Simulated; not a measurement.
The parent structure is AlN in the zinc blende structure (space group F-43m, No. 216; a = 4.4032 Å). Axes: x, y, z lie along the cube axes.

Level of theory: plane-wave PAW DFT at the PBE level (unnamed code 420 eV), spin-orbit coupling left out.

Before the change:

Electron mass: 0.53 mₑ along k, 0.33 mₑ across (at X)

The change: tensile biaxial strain of 0.83 % in the plane normal to [111], as in epitaxy on a mismatched substrate; the out-of-plane cell vector and the atoms relax.

Estimate the effect on the electron mass and out-of-plane strain.

The electron mass goes from 0.53 mₑ along k, 0.33 mₑ across (at X) to 0.54 mₑ along k, 0.33 mₑ across (at X); the out-of-plane strain amounts to -0.29 %.

The levels and masses belong to the bands next to the band gap. Masses are band curvatures over ±0.01 Å⁻¹ around the edge. Along k means along the line from Γ to the band edge. No phonon test of stability was made. This is not the structure that AlN has at room temperature and ambient pressure.
